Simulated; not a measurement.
Consider this model of amorphous Ti20O43Y2.

```
CELL_PARAMETERS angstrom
      9.70977    -0.15477    -0.04533
     -0.15477     9.02777     0.09202
     -0.04533     0.09202     9.24778
ATOMIC_POSITIONS crystal
  Ti 0.26507 0.89818 0.19467
  Ti 0.61256 0.72796 0.71223
  Ti 0.64699 0.18667 0.51424
  Ti 0.21259 0.51842 0.05646
  Ti 0.00536 0.09480 0.59967
  Ti 0.57455 0.04393 0.82952
  Ti 0.51219 0.74791 0.07172
  Ti 0.87947 0.71772 0.53311
  Ti 0.90818 0.81620 0.17323
  Ti 0.29884 0.12889 0.45325
  Ti 0.29783 0.94032 0.81342
  Ti 0.29279 0.20112 0.03886
  Ti 0.45649 0.50601 0.47379
  Ti 0.87149 0.60529 0.92568
  Ti 0.71830 0.48234 0.27085
  Ti 0.76277 0.18142 0.17324
  Ti 0.19842 0.77709 0.55158
  Ti 0.99944 0.33827 0.84197
  Ti 0.85465 0.00086 0.92084
  Ti 0.62871 0.86914 0.33308
  O  0.52887 0.53949 0.66771
  O  0.33370 0.65567 0.49285
  O  0.72152 0.92001 0.79268
  O  0.45168 0.85496 0.26164
  O  0.87013 0.31310 0.26522
  O  0.23608 0.05561 0.65885
  O  0.47222 0.91193 0.97539
  O  0.22228 0.99416 0.99763
  O  0.04651 0.35208 0.66203
  O  0.62142 0.36477 0.43463
  O  0.70254 0.12556 0.97214
  O  0.09992 0.17562 0.44344
  O  0.37110 0.40687 0.02876
  O  0.64971 0.78471 0.52593
  O  0.05946 0.63991 0.51651
  O  0.81942 0.40558 0.88128
  O  0.15500 0.47921 0.22652
  O  0.56311 0.59415 0.29641
  O  0.23625 0.92187 0.40224
  O  0.91780 0.81120 0.95601
  O  0.83515 0.14616 0.54492
  O  0.99643 0.89171 0.59194
  O  0.68313 0.83192 0.14576
  O  0.05045 0.54710 0.91677
  O  0.47616 0.08480 0.49007
  O  0.83657 0.54323 0.43017
  O  0.64689 0.34766 0.12927
  O  0.84126 0.82965 0.35950
  O  0.59924 0.63818 0.92618
  O  0.84024 0.60359 0.13077
  O  0.30667 0.12061 0.22630
  O  0.42040 0.17035 0.89057
  O  0.67316 0.07526 0.31924
  O  0.08931 0.80721 0.20255
  O  0.22232 0.76985 0.75382
  O  0.13311 0.29297 0.98753
  O  0.31386 0.70176 0.08371
  O  0.61374 0.21342 0.71084
  O  0.47421 0.89253 0.72004
  O  0.80648 0.66393 0.72294
  O  0.33958 0.34697 0.46366
  O  0.96935 0.12170 0.81499
  O  0.89765 0.03075 0.12257
  Y  0.57052 0.38511 0.88980
  Y  0.03519 0.41046 0.41700
```

Methods: PBE, scalar-relativistic without spin-orbit coupling; r2SCAN, scalar-relativistic without spin-orbit coupling; HSE06, scalar-relativistic without spin-orbit coupling. Neutral PBE cell, which sets geometry, pressure and energy: sampling: a 2×2×2 Γ-centred mesh; Fermi-Dirac width 0.02 eV; no spin polarisation. Exact exchange is cut at the faces of this 9 Å cell, which leaves hybrid gaps a finite-size error.

The cell was made by melting and quenching with the CHGNet potential and then relaxed with DFT. O atoms were pushed apart under 1.9 Å during the dynamics, to hinder bonds among them. The hot cell started wider than the set density and was brought back towards it in steps. It is the lowest in DFT energy of 2 quenches. It is a model cell: composition and starting density were chosen by hand, and all elements were melted together. No dispersion term was used. Its density started from a set value of 3.74 and ended at 3.74 g/cm³. The quench (nominally 240 K/ps over its main leg) was far faster than any real one, so the model tends to hold more defects than a real film. One small periodic cell is one sample of the glass; other quenches scatter about these values. The volume was held where the preparation left it and the shape relaxed.

Task: Give the pressure and the spacing of the highest filled and lowest empty levels.

Result: 
Pressure on a 2×2×2 Γ-centred mesh: 0.43 GPa
Largest force and stress component on that mesh (the relaxation ran on the zone centre alone): 0.09 eV/Å and 0.5 GPa
Level gap on a 2×2×2 Γ-centred mesh (PBE): 2.55 eV
Level gap at the zone centre (PBE): 2.73 eV
Level gap at the zone centre (r2SCAN): 3.08 eV
Level gap at the zone centre (HSE06): 4.26 eV
Distance between the nearest levels spread over more than a fifth of the atoms or a third of the atoms of their main element (six at least) (PBE, zone centre): 2.84 eV

Task: At PBE and the zone centre, how localised are the states just below and above the Fermi level (participation number: the atoms over which a state spreads)?

Result: The highest filled state is spread over 11.8 atoms' worth, largest on O59, with weights by element (charge in smoothed Voronoi cells) O 0.92, Ti 0.08, Y 0.00. The lowest empty state is spread over 14.3 atoms' worth, largest on Ti6, with weights by element (charge in smoothed Voronoi cells) Ti 0.77, O 0.23, Y 0.00.

At PBE the highest filled state is at most weakly localised: it spreads over slightly less than a fifth of the atoms.

Neighbours within Ti-Ti 3.12 Å, Ti-O 2.62 Å, Ti-Y 3.43 Å, O-O 1.58 Å, O-Y 2.82 Å, Y-Y 3.74 Å count as bonded. Two cations that share two anions don't count as bonded, nor two that share one unless they lie closer than Ti-Ti 3.04 Å, Ti-Y 3.34 Å, Y-Y 3.64 Å.

Added carriers, by PBE, scalar-relativistic without spin-orbit coupling on the zone centre alone. Charged cells keep the cell fixed and stand in a uniform background, with no image correction, at a width of 0.01 eV; where the count is odd the moment is locked at 1 μB, unless the neutral cell bore moments. Each starts from the undistorted neutral geometry alone. PBE's self-interaction favours spread-out carriers, so it can miss traps that a hybrid finds.

Task: What happens at PBE when the cell takes an extra electron and the atoms relax?

Result: Relaxation lowers the charged cell by 0.15 eV. The largest moves are O59 0.14 Å, Ti11 0.10 Å, O26 0.09 Å, O55 0.08 Å. The level that holds the added charge spreads over 6.6 atoms' worth, most on Ti6 (weight 0.31): a partly localised carrier. No bond crosses its cut-off with a change of over 0.15 Å (metal-metal contacts aside). Made neutral again at that geometry, the cell lies +0.36 eV from the neutral start.

Task: What happens at PBE when the cell takes a hole and the atoms relax?

Result: Relaxation lowers the charged cell by 0.39 eV. The largest moves are O38 0.31 Å, Ti7 0.29 Å, O27 0.28 Å, O61 0.21 Å. The level that was emptied spreads over 3.4 atoms' worth, most on O27 (weight 0.42): a localised (trapped) carrier, which neighbours of that atom can share. No bond crosses its cut-off with a change of over 0.15 Å (metal-metal contacts aside). Made neutral again at that geometry, the cell lies +1.05 eV from the neutral start.
